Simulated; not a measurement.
The reference is ZrO2 (space group P4_2/nmc, No. 137; a = 3.6208 Å, c = 5.2843 Å).

(Cell as relaxed with PBE.)

Levels (PAW, earlier PAW set): PBE (420 eV, no spin-orbit coupling); PBEsol (420 eV, scalar-relativistic without spin-orbit coupling).

Each level relaxes its own structure.

```tsv
base	PBE	PBEsol
volume per atom	11.55 Å³	11.09 Å³
lattice parameter a	3.621 Å	3.584 Å
band gap	4.04 eV	4.00 eV
```

Modification: cell and atoms relaxed at a pressure of 2.1 GPa.

```json
[
 {"quantity": "lattice parameter a", "PBE": "3.610 Å", "PBEsol": "___"},
 {"quantity": "smallest direct gap", "PBE": "4.15 eV", "PBEsol": "___"},
 {"quantity": "shift of the gap caused by the change", "PBE": "+0.01 eV", "PBEsol": "___"}
]
```

Given the PBE results, estimate those of PBEsol.


- lattice parameter a, PBEsol: 3.574 Å
- smallest direct gap, PBEsol: 4.13 eV
- shift of the gap caused by the change, PBEsol: +0.01 eV

PBE's lattice parameter a lies 0.0355 Å above PBEsol's (1.0 %); PBE's smallest direct gap lies 0.02 eV above PBEsol's; the two agree on the shift of the gap caused by the change. Neither level is exact; PBEsol is the comparison here, not a measurement.

Load acts through the strain it causes; cell and atoms are relaxed under it. No phonon test of stability was made. This is not the structure that ZrO2 has at room temperature and ambient pressure.
